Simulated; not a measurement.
RuIn3 (P4₂/mnm, No. 136, 16 atoms in the cell; start mp-672326), treated with r²SCAN+SOC (PAW).

Numerical settings: plane-wave cutoff 560 eV, 6×6×6 k mesh, Fermi–Dirac smearing 0.01 eV, PAW data made under PBE.

Cell (relaxed with PBEsol):

```cif
data_In12Ru4
_chemical_formula_sum 'In12 Ru4'
_space_group_name_H-M_alt 'P 1'
_space_group_IT_number 1
_cell_length_a 6.98260
_cell_length_b 6.98260
_cell_length_c 7.23438
_cell_angle_alpha 90.000
_cell_angle_beta 90.000
_cell_angle_gamma 90.000
loop_
_space_group_symop_operation_xyz
  'x, y, z'
loop_
_atom_site_label
_atom_site_type_symbol
_atom_site_fract_x
_atom_site_fract_y
_atom_site_fract_z
_atom_site_occupancy
In1 In 0.50000 0.50000 0.25000 1
In2 In 0.50000 0.50000 0.75000 1
In3 In 0.00000 0.00000 0.75000 1
In4 In 0.00000 0.00000 0.25000 1
In5 In 0.84373 0.65626 0.98737 1
In6 In 0.65626 0.15627 0.01263 1
In7 In 0.15627 0.34374 0.98737 1
In8 In 0.34374 0.84373 0.01263 1
In9 In 0.65627 0.15626 0.48737 1
In10 In 0.84374 0.65627 0.51263 1
In11 In 0.34373 0.84374 0.48737 1
In12 In 0.15626 0.34373 0.51263 1
Ru1 Ru 0.34611 0.15389 0.25000 1
Ru2 Ru 0.15389 0.65389 0.75000 1
Ru3 Ru 0.65389 0.84611 0.25000 1
Ru4 Ru 0.84611 0.34611 0.75000 1
```

Task: Predict the band gap, smallest direct gap on the k points sampled and direct gap at Γ.

Result: 
* **band gap**: 0.32 eV (indirect)
* **smallest direct gap on the k points sampled**: 0.78 eV
* **direct gap at Γ**: 1.05 eV

Note: cell and atoms aren't relaxed at this level (largest force component 0.10 eV/Å, pressure 1.9 GPa).

The computed numbers hold no vibrational or temperature effects.

A start named mp-… is a Materials Project structure, which need not be a measured phase.

The program is a code for electronic structure.
